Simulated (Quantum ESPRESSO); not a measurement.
A self-consistent single point of MnPt₃ (Pm-3m, 4 atoms in the cell) with Quantum ESPRESSO.

Method: PBEsol, SSSP 1.1.2 efficiency (PBE) pseudopotentials (plane waves; Quantum ESPRESSO).

```
CELL_PARAMETERS angstrom
      3.90000     0.00000     0.00000
      0.00000     3.90000     0.00000
      0.00000     0.00000     3.90000
ATOMIC_POSITIONS crystal
  Mn 0.00000 0.00000 0.00000
  Pt 0.00000 0.50000 0.50000
  Pt 0.50000 0.00000 0.50000
  Pt 0.50000 0.50000 0.00000
```
Moments meant for the start (each program seeds them in its own way; μB, in the order of the atoms Mn Pt Pt Pt): 4.0 0.0 0.0 0.0.

Reference input (self-consistent single point, DFT, PBEsol, plane waves, SSSP 1.1.2 efficiency (PBE) pseudopotentials): ecutwfc = 50 Ry; ecutrho = 400 Ry; occupations = smearing; smearing = gauss; degauss = 0.0073499 Ry; nspin = 2; input_dft = pbesol; potentials = {Mn: mn_pbe_v1.5.uspp.F.UPF, Pt: pt_pbe_v1.4.uspp.F.UPF}; K_POINTS = automatic 5 5 5 0 0 0; conv_thr = 1e-10 Ry; mixing_beta = 0.4. This run's input differs from it in these lines:

```diff
@@ -19,2 +19,3 @@
   degauss = 0.0073499
+  nbnd = 33
   nspin = 2
```

The program printed (abridged):

```
     Self-consistent Calculation

     iteration #  1     ecut=    50.00 Ry     beta= 0.40

---- Real-time Memory Report at c_bands before calling an iterative solver
           219 MiB given to the printing process from OS
            70 MiB allocation reported by mallinfo(arena+hblkhd)
------------------

     negative rho (up, down):  2.737E-01 2.729E-01

     total energy              =    -840.99445383 Ry
     estimated scf accuracy    <       4.27857990 Ry

     total magnetization       =     3.00 Bohr mag/cell
     absolute magnetization    =     3.17 Bohr mag/cell

     iteration #  2     ecut=    50.00 Ry     beta= 0.40

   [... lines left out ...]

     iteration # 46     ecut=    50.00 Ry     beta= 0.40

---- Real-time Memory Report at c_bands before calling an iterative solver
           274 MiB given to the printing process from OS
           105 MiB allocation reported by mallinfo(arena+hblkhd)
------------------

     negative rho (up, down):  2.687E-01 2.720E-01

     Magnetic moment per site  (integrated on atomic sphere of radius R)
     atom   1 (R=0.292)  charge= 13.6718  magn=  3.6189
     atom   2 (R=0.292)  charge= 14.0286  magn= -0.2050
     atom   3 (R=0.292)  charge= 14.0286  magn= -0.2050
     atom   4 (R=0.292)  charge= 14.0286  magn= -0.2050
     End of self-consistent calculation

     the Fermi energy is    21.4506 ev

!    total energy              =    -841.94837892 Ry
     estimated scf accuracy    <          7.8E-13 Ry
     smearing contrib. (-TS)   =      -0.00014434 Ry
     internal energy E=F+TS    =    -841.94823458 Ry

     total magnetization       =     2.99 Bohr mag/cell
     absolute magnetization    =     4.46 Bohr mag/cell

     convergence has been achieved in  46 iterations

     negative rho (up, down):  2.687E-01 2.720E-01

     Forces acting on atoms (cartesian axes, Ry/au):

     atom    1 type  1   force =     0.00000000    0.00000000    0.00000000
   [... zero for the other atoms too ...]

     Total force =     0.000000     Total SCF correction =     0.000000

     negative rho (up, down):  2.687E-01 2.720E-01
          total   stress  (Ry/bohr**3)                   (kbar)     P=      -48.72
  -0.00033118   0.00000000   0.00000000          -48.72        0.00        0.00
   0.00000000  -0.00033118   0.00000000            0.00      -48.72        0.00
   0.00000000   0.00000000  -0.00033118            0.00        0.00      -48.72

   JOB DONE.
```

The run converged in 46 iterations. Against the reference run the free energy rises by 47.0 meV/atom, the pressure goes from -5.02 to -4.87 GPa and the size of the net moment goes from 1.04 to 0.75 μB/atom. These shifts are an artefact of too few bands: the reference run used 38 bands and reached 4.18 μB/cell, which needs more than 33 occupied majority-spin bands. With nbnd = 33 that spin channel is full and the net moment is capped at about 3 μB/cell, so the result isn't the ground state, though the run reports convergence. The full log also holds: “c_bands:  1 eigenvalues not converged”.

The starting cell comes from a database of published, mostly measured structures (it also holds non-ambient and calculated ones), without a prior relaxation at this level. Spin-orbit coupling is off. With one Mn atom in the cell only a parallel order of the Mn moments is possible; the small induced Pt moments can point either way, and here they oppose Mn, while in the reference run they are parallel to it. With a pressure of about -5 GPa the cell is away from its equilibrium volume at this level.

Cost on one core of a shared machine: roughly 3 min.
